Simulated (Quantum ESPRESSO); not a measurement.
## Parameter sweep on V3Ge (Pm-3n, 8 atoms in the cell)

```
V3Ge
1.0
    4.77500     0.00000     0.00000
    0.00000     4.77500     0.00000
    0.00000     0.00000     4.77500
Ge V
2 6
Cartesian
  0.00000   0.00000   0.00000
  2.38750   2.38750   2.38750
  1.19375   0.00000   2.38750
  2.38750   3.58125   0.00000
  3.58125   0.00000   2.38750
  2.38750   1.19375   0.00000
  0.00000   2.38750   3.58125
  0.00000   2.38750   1.19375
```
Moments meant for the start (each program seeds them in its own way; μB, in the order of the atoms Ge Ge V V V V V V): 0.0 0.0 2.0 2.0 2.0 2.0 2.0 2.0.

Base run A: Quantum ESPRESSO with PBEsol, PseudoDojo standard norm-conserving (PBESOL) pseudopotentials, self-consistent single point.

Its settings: ecutwfc = 85 Ry; occupations = smearing; smearing = marzari-vanderbilt; degauss = 0.0099958 Ry; nspin = 2; potentials = {Ge: Ge.upf, V: V.upf}; K_POINTS = automatic 3 3 3 0 0 0; conv_thr = 1e-10 Ry; mixing_beta = 0.3.

The starting cell comes from a database of published, mostly measured structures (it also holds non-ambient and calculated ones), without a prior relaxation at this level. The moments shrank to a small part of their start but stayed ferromagnetic, whereas real V3Ge is a superconductor without magnetic order. The remaining moment may come from the coarse k-mesh, and no non-magnetic run is compared here. In the base run, with a pressure of about -8 GPa the cell is away from its equilibrium volume at this level. Without a gap this mesh is coarse (it stands for a supercell whose shortest vector is 14 Å).

Runs:
- B: nspin: 2 → default; noncolin: default → true; lspinorb: default → true; angle1(2): default → 0; potentials: PseudoDojo fully relativistic norm-conserving (PBESOL) [PBEsol, spin-orbit coupling]
- C: nspin: 2 → default; noncolin: default → true; lspinorb: default → true; angle1(2): default → 90; angle2(2): default → 0; potentials: PseudoDojo fully relativistic norm-conserving (PBESOL) [PBEsol, spin-orbit coupling]
- D: nspin: 2 → default; noncolin: default → true; lspinorb: default → true; angle1(2): default → 90; angle2(2): default → 45; potentials: PseudoDojo fully relativistic norm-conserving (PBESOL) [PBEsol, spin-orbit coupling]

```csv
run,pressure (GPa),size of the net moment (μB/atom),k-points
A,-8.33,0.28,4
B,-8.20,0.28,6
C,-8.20,0.28,6
D,-8.20,0.28,8
```

Run B against A: The pressure goes from -8.33 to -8.20 GPa and the size of the net moment stays at 0.28 μB/atom.

Run D against A: The pressure goes from -8.33 to -8.20 GPa and the size of the net moment stays at 0.28 μB/atom.
